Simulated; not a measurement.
## How a calculation on the (001) slab of PbTiO3 (cut from a parent of space group no. 221; 10 atoms in the cell) responds to its settings

```
CELL_PARAMETERS angstrom
      3.88504     0.00000     0.00000
      0.00000     3.88504     0.00000
      0.00000     0.00000    17.95500
ATOMIC_POSITIONS crystal
  Ti 0.50000 0.50000 0.33417
  Ti 0.50000 0.50000 0.55528
  Pb 0.00000 0.00000 0.44472
  Pb 0.00000 0.00000 0.66583
  O  0.50000 0.00000 0.33417
  O  0.00000 0.50000 0.33417
  O  0.50000 0.50000 0.44472
  O  0.50000 0.00000 0.55528
  O  0.00000 0.50000 0.55528
  O  0.50000 0.50000 0.66583
```

Base run A: PBE, PAW files, self-consistent single point.

Its settings: basis.ecutwfc = 420 eV; kpoints.mp_grid.grid = 5 5 1; hamiltonian.xc = pbe; hamiltonian.pseudopotentials = {kind: paw} (the program's default PAW files); scf.occupations.method = fermi_dirac; scf.occupations.width = 0.1 eV; efield.axis = 3; efield.dipole_correction = true.

The starting cell has typed, rounded lattice constants, without a prior relaxation at this level. The slab is cut from that crystal, and its faces are unrelaxed. Its lattice was rescaled in the plane by a random factor within 2.5 % of one. Spin-orbit coupling is off. Spin polarisation is off, though cut faces can carry moments; a gap of a slab can lie between surface states. In the base run, forces exceed 1 eV/Å.

ΔF is the free energy per atom less that of run A. 

| run | change | ΔF (meV/atom) | largest force (eV/Å) | gap on the mesh (eV) | iterations |
|---|---|---|---|---|---|
| A | base | 0.00 | 2.248 | 1.444 | 18 |
| B | scf.mixing.preconditioner: default (the program chose LDOS) → none | 0.00 | 2.248 | 1.444 | 19 |
| C | scf.mixing.preconditioner: default (the program chose LDOS) → kerker | 0.00 | 2.249 | 1.444 | 39 |
| D | scf.mixing.preconditioner: default (the program chose LDOS) → kerker_dos | 0.00 | 2.248 | 1.444 | 16 |
| E | scf.mixing.preconditioner: default (the program chose LDOS) → resta; scf.mixing.eps_inf: default → 10 | 0.00 | 2.248 | 1.444 | 15 |
| F | scf.mixing.preconditioner: default (the program chose LDOS) → ldos | 0.00 | 2.248 | 1.444 | 18 |
| G | scf.mixing.preconditioner: default (the program chose LDOS) → local_kerker | 0.00 | 2.248 | 1.444 | 15 |
| H | scf.mixing.preconditioner: default (the program chose LDOS) → kerker; scf.mixing.q_tf: default → 0.2 | 0.00 | 2.248 | 1.444 | 18 |
| I | scf.mixing.preconditioner: default (the program chose LDOS) → kerker; scf.mixing.q_tf: default → 0.5 | 0.00 | 2.248 | 1.444 | 19 |
| J | scf.mixing.preconditioner: default (the program chose LDOS) → kerker; scf.mixing.q_tf: default → 1.5 | 0.00 | 2.248 | 1.444 | 29 |

Runs B, C, D, E, F, G, H, I, J ended on the same solution as A (within 1 meV/atom). The fewest iterations to that state were 15 (E, G); the most were 39.

Keys are those of the program.
